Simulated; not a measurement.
Base system: GaN in the zinc blende structure (space group F-43m, No. 216).

```yaml
crystal:
  lattice:
    - [0.00000, 2.27425, 2.27425]
    - [2.27425, 0.00000, 2.27425]
    - [2.27425, 2.27425, 0.00000]
  atoms:
    - { symbol: Ga, position: [0.00000, 0.00000, 0.00000] }
    - { symbol: N, position: [0.25000, 0.25000, 0.25000] }
```

Cartesian axes are those of the cell as printed.

Computed with PBE (PAW; 420 eV plane waves; no spin-orbit coupling).

Strains are applied to the cell and any free atomic positions relax.

One change was made to it. Results:

The valence-band top at Γ (three highest levels, from the VBM) changes from 0.00, 0.00, 0.00 eV to 0.00, -0.04, -0.07 eV; the band gap shrinks by 0.04 eV to 1.50 eV; the energy increases by 0.7 meV/atom.

Problem. What was done to the base?
A) tensor shear ε_xy = +0.57 %
B) tensor shear ε_xy = +2.00 %
C) tensor shear ε_xy = +1.14 %
D) tensor shear ε_xy = +1.43 %

Solution. A, tensor shear ε_xy = +0.57 %. For comparison, the band gap in the other runs: tensor shear ε_xy = +1.14 % gives 1.46 eV; tensor shear ε_xy = +1.43 % gives 1.44 eV; tensor shear ε_xy = +2.00 % gives 1.38 eV.

No phonon test of stability was made. This is not the structure that GaN has at room temperature and ambient pressure.
